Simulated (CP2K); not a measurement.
**A series of runs on LuPd3 (Pm-3m, 4 atoms in the cell)**

```xyz
4
Lattice="4.0290 0.0000 0.0000 0.0000 4.0290 0.0000 0.0000 0.0000 4.0290" Properties=species:S:1:pos:R:3 pbc="T T T"
Lu     0.0000     0.0000     0.0000
Pd     0.0000     2.0145     2.0145
Pd     2.0145     0.0000     2.0145
Pd     2.0145     2.0145     0.0000
```

Base run A: PBEsol, GPW, DZVP-MOLOPT-SR-GTH basis, GTH-PBE potentials (GTH_POTENTIALS) in CP2K, self-consistent single point.

Its settings: CUTOFF = 500 Ry; REL_CUTOFF = 60 Ry; SMEAR/METHOD = METHFESSEL_PAXTON; SIGMA = 0.136 eV; KPOINTS/SCHEME = MONKHORST-PACK 5 5 5; XC_FUNCTIONAL = PBE:PBESOL; Lu/BASIS_SET = DZVP-MOLOPT-SR-GTH; Lu/POTENTIAL = GTH-PBE-q25; Pd/BASIS_SET = DZVP-MOLOPT-SR-GTH; Pd/POTENTIAL = GTH-PBE-q18; METHOD = GPW; EPS_DEFAULT = 1e-10; NGRIDS = 5; SCF_GUESS = ATOMIC; EPS_SCF = 1e-06; MAX_SCF = 100; ADDED_MOS = 13; MIXING/METHOD = BROYDEN_MIXING; MIXING/ALPHA = 0.2; MIXING/NBUFFER = 10.

The starting cell comes from a database of published, mostly measured structures (it also holds non-ambient and calculated ones), without a prior relaxation at this level. Spin polarisation is off. Values carry the incompleteness of an atom-centred basis. The potentials were made for another functional than the one used.

ΔF is the free energy per atom less that of run A. 

Run A gave: pressure (GPa) -1.27; TS (meV/atom) 0.0.

Runs:
- B: SMEAR/METHOD: METHFESSEL_PAXTON → GAUSSIAN; SIGMA: 0.136 eV → 0.1 eV
- C: SMEAR/METHOD: METHFESSEL_PAXTON → GAUSSIAN; SIGMA: 0.136 eV → 0.3 eV
- D: SMEAR/METHOD: METHFESSEL_PAXTON → FERMI_DIRAC; SIGMA: 0.136 eV → default; ELECTRONIC_TEMPERATURE: default → 2320.9 K
- E: SMEAR/METHOD: METHFESSEL_PAXTON → FERMI_DIRAC; SIGMA: 0.136 eV → default; ELECTRONIC_TEMPERATURE: default → 3481.36 K
- F: SIGMA: 0.136 eV → 0.2 eV
- G: SIGMA: 0.136 eV → 0.3 eV
- H: SMEAR/METHOD: METHFESSEL_PAXTON → MARZARI_VANDERBILT; SIGMA: 0.136 eV → 0.05 eV
- I: SMEAR/METHOD: METHFESSEL_PAXTON → MARZARI_VANDERBILT; SIGMA: 0.136 eV → 0.3 eV

**Question.** What does run C change against A?

**Answer.** The free energy falls by 15.7 meV/atom and the pressure goes from -1.27 to -1.07 GPa.

**Question.** What does run I change against A?

**Answer.** The free energy rises by 7.8 meV/atom and the pressure moves little (-1.27 to -1.30 GPa).

```json
[
 {"run": "A", "ΔF (meV/atom)": "0.00", "pressure (GPa)": "-1.27", "TS (meV/atom)": "0.0"},
 {"run": "B", "ΔF (meV/atom)": "-2.3", "pressure (GPa)": "-1.26", "TS (meV/atom)": "4.2"},
 {"run": "C", "ΔF (meV/atom)": "-15.7", "pressure (GPa)": "-1.07", "TS (meV/atom)": "27.1"},
 {"run": "D", "ΔF (meV/atom)": "-39.1", "pressure (GPa)": "-0.87", "TS (meV/atom)": "62.9"},
 {"run": "E", "ΔF (meV/atom)": "-75.4", "pressure (GPa)": "-0.59", "TS (meV/atom)": "125.9"},
 {"run": "F", "ΔF (meV/atom)": "0.12", "pressure (GPa)": "-1.29", "TS (meV/atom)": "-0.6"},
 {"run": "G", "ΔF (meV/atom)": "0.27", "pressure (GPa)": "-1.25", "TS (meV/atom)": "0.2"},
 {"run": "H", "ΔF (meV/atom)": "0.43", "pressure (GPa)": "-1.29", "TS (meV/atom)": "0.2"},
 {"run": "I", "ΔF (meV/atom)": "7.8", "pressure (GPa)": "-1.30", "TS (meV/atom)": "-12.9"}
]
```
